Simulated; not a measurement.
Amorphous indium oxide (In₂₈O₄₂)

A CHGNet melt-quench gave the starting glass, which DFT then relaxed. O atoms were pushed apart under 1.9 Å during the dynamics, to hinder bonds among them. The hot cell started wider than the set density and was brought back towards it in steps. It is the lowest in DFT energy of 2 quenches. It is a model cell: composition and starting density were chosen by hand, and all elements were melted together. No dispersion term was used.

Methods: PBE, scalar-relativistic without spin-orbit coupling; r2SCAN, scalar-relativistic without spin-orbit coupling; HSE06, scalar-relativistic without spin-orbit coupling. Geometry, pressure, stress and energy are those of the PBE run. Its sampling: a 2×2×2 Γ-centred mesh; Fermi-Dirac width 0.02 eV; no spin polarisation. Other functionals are single points at the zone centre (r2SCAN at 500 eV; exact exchange cut at the cell's faces), free to take moments where seeds were set. At PBE the levels at the filled edge of the gap are localised (band-tail or defect states).

```json
{
  "number_of_atoms_in_the_cell": "70",
  "Density (held, not predicted)": "6.20 g/cm³",
  "volume_per_atom": "100.4 bohr³",
  "Pressure on a 2×2×2 Γ-centred mesh": "-2.25 GPa",
  "Largest force and stress component on that mesh (the relaxation ran on the zone centre alone)": "0.05 eV/Å and 2.3 GPa",
  "Energy relative to bixbyite In2O3 (lowest mix at this level among the phases computed, not always the ambient ones)": "0.171 eV/atom",
  "Level gap on a 2×2×2 Γ-centred mesh (PBE)": "0.40 eV",
  "Level gap at the zone centre (PBE)": "0.42 eV",
  "Level gap at the zone centre (r2SCAN)": "0.83 eV",
  "Level gap at the zone centre (HSE06)": "1.79 eV"
}
```

Bonds are counted up to In-In 3.12 Å, In-O 2.70 Å, O-O 1.58 Å. Two cations that share two anions don't count as bonded, nor two that share one unless they lie closer than In-In 3.04 Å.

```
Item                                                              Result
---------------------------------  -------------------------------------
Mean coordination of In by anions  5.32 (2 with 4, 15 with 5, 11 with 6)
Mean coordination of O                       3.55 (19 with 3, 23 with 4)
Mean In-O bond                     2.211 Å (spread 0.114 Å, 149 counted)
Bond angle at In                               mean 104.9°, spread 28.2°
```

Its density started from a set value of 6.20 g/cm³. The simulated quench (nominally 350 K/ps over its main leg) is rapid and tends to freeze in more defects than a deposited or slowly cooled glass has. One small periodic cell is one sample of the glass; other quenches scatter about these values. The volume was held where the preparation left it and the shape relaxed, at a PBE pressure of -2.2 GPa (tension). Stress components on the final sampling reach 2.3 GPa.
